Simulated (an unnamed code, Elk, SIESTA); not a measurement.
## Code comparison for a sheet of PtS₂ (3 atoms in the cell)

Self-consistent single point.

```yaml
crystal:
  lattice:
    - [3.35403, 0.00000, 0.00000]
    - [-1.67701, 2.90467, 0.00000]
    - [0.00000, 0.00000, 16.79262]
  atoms:
    - { symbol: Pt, position: [0.00000, 0.00000, 0.50000] }
    - { symbol: S, position: [0.33333, 0.66667, 0.58315] }
    - { symbol: S, position: [0.66667, 0.33333, 0.41685] }
```

Shared settings, as the unnamed code writes them: kpoints.mp_grid.grid = 11 11 1; magnetization.spin_orbit = true; scf.occupations.method = fermi_dirac; scf.occupations.width = 0.1 eV. Potentials and cutoffs stand in the table.

```tsv
code	model	largest force (eV/Å)	gap on the mesh (eV)	cutoff
Elk	PBE, spin-orbit coupling in second variation, all-electron FP-LAPW, Elk's shipped species files, default APW+lo basis	–	1.412	default
unnamed code	PBE with spin-orbit coupling, default PAW files	0.456	–	420 eV
SIESTA	GGA PBE with spin-orbit coupling, numerical atomic orbitals DZP, PseudoDojo PBE fully relativistic norm-conserving potentials (rewritten from UPF to PSML)	0.246	1.303	grid 300 Ry
```

A dash marks a value that a program does not give, or that is left out as unsure.

No gap is tabulated for the unnamed code: it is not read from that output, or partly filled or unconverged empty levels leave it unsure.

Gaps are read on the mesh.

The spread over the programs that give each value: gap on the mesh within 0.109 eV.

SIESTA uses small atom-centred bases, whose incompleteness enters pressures, forces and empty levels differently from a plane-wave cutoff. Elk treats all electrons, but the usual bases taken here (sphere radii, linearisation, local orbitals, empty states) were not tested for convergence, so the values are no reference for the others.

The starting cell was generated: these elements placed on a structure prototype, without a prior relaxation; it need not be a known phase or ordering of this composition. Its lattice was rescaled in the plane by a random factor within 2.5 % of one.

Keys are those of the unnamed code.
